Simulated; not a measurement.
**One structure in several materials: (11-20) film, 3 layers, bare**

These are PBE (plane waves to 420 eV, PAW) values and carry that method's errors.

Model cells with vacuum, each cut from its own PBE crystal and relaxed in the symmetry of the start; in-plane lattice held, smallest surface cell. Spin was allowed only where a name says so.

Spin-orbit coupling is left out.

```csv
material,gap (eV)
"ZnS (wurtzite, the less common polytype)",…
ZnO (wurtzite),1.60
AlN (wurtzite),2.03
GaN (wurtzite),1.19
CdS (wurtzite),1.99
"BN (wurtzite, the less common polytype)",…
CdSe (wurtzite),1.72
```

Question: Fill in the missing entries.

Answer: 
- ZnS (wurtzite, the less common polytype), gap (eV): 2.72
- BN (wurtzite, the less common polytype), gap (eV): 2.18
